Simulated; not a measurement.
**Response to strain in Mg2Ge**

The reference is Mg2Ge in the anti-fluorite structure (space group Fm-3m, No. 225; a = 6.364 Å). Axes: x, y, z lie along the cube axes.

Strains are applied to the cell and any free atomic positions relax; under biaxial strain the out-of-plane vector relaxes too.

Computed with DFT with PBEsol, PAW potentials and a 420 eV plane-wave cutoff, scalar-relativistic without spin-orbit coupling.

Notes on the quantities. energy relative to the base: free energy F.

```tsv
variant	band gap	energy relative to the base	volume per atom
base	0.08 eV	0 meV/atom	21.48 Å³
biaxial strain −2.08 %, plane normal [111], relaxed out of plane	zero	+7.6 meV/atom	20.79 Å³
biaxial strain −1.67 %, plane normal [111], relaxed out of plane	zero	+4.8 meV/atom	20.93 Å³
biaxial strain −1.25 %, plane normal [111], relaxed out of plane	zero	+2.7 meV/atom	21.07 Å³
biaxial strain −0.83 %, plane normal [111], relaxed out of plane	zero	+1.2 meV/atom	21.20 Å³
biaxial strain −0.42 %, plane normal [111], relaxed out of plane	0.06 eV	+0.3 meV/atom	21.34 Å³
biaxial strain +0.42 %, plane normal [111], relaxed out of plane	0.07 eV	+0.3 meV/atom	21.62 Å³
biaxial strain +1.25 %, plane normal [111], relaxed out of plane	zero	+2.5 meV/atom	21.91 Å³
biaxial strain +2.08 %, plane normal [111], relaxed out of plane	zero	+6.8 meV/atom	22.19 Å³
biaxial strain +2.50 %, plane normal [111], relaxed out of plane	zero	(withheld)	(withheld)
```

Q: Complete the table.

A: 
- biaxial strain +2.50 %, plane normal [111], relaxed out of plane, energy relative to the base: +9.7 meV/atom
- biaxial strain +2.50 %, plane normal [111], relaxed out of plane, volume per atom: 22.33 Å³

Whether these cells are dynamically stable was not tested. The final runs are not spin-polarised. Gaps under 0.05 eV, about the width of the smearing, are given as zero. A zero or small gap of Mg2Ge can be the functional's error rather than a property of the material.
